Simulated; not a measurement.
Base system: ScCuO2 (space group P6_3/mmc, No. 194).

```xyz
8
Lattice="3.2028 0.0000 0.0000 -1.6014 2.7737 0.0000 0.0000 0.0000 11.2844" Properties=species:S:1:pos:R:3 pbc="T T T"
Sc     0.0000     0.0000     0.0000
Sc     0.0000     0.0000     5.6422
Cu     1.6014     0.9246     8.4633
Cu     0.0000     1.8492     2.8211
O      0.0000     1.8492     4.6326
O      1.6014     0.9246     6.6519
O      1.6014     0.9246    10.2748
O      0.0000     1.8492     1.0097
```

Levels (PAW): PBEsol (420 eV, without spin-orbit coupling); r2SCAN (500 eV, scalar-relativistic without spin-orbit coupling); HSE06 (420 eV, no spin-orbit coupling).

At the geometry relaxed with PBEsol, these levels gave the following band gaps, in shuffled order: (a) 2.33 eV, (b) 3.68 eV, (c) 2.58 eV.

Q: Match each gap to its level.

A: (a) PBEsol; (b) HSE06; (c) r2SCAN.

Single points use the geometry relaxed with PBEsol. The hybrid gap comes from the SCF mesh plus the semilocal run's edge points and a few special points and is an upper bound. Stability against distortions was not tested. No Hubbard U is applied. All final runs are without spin polarisation.
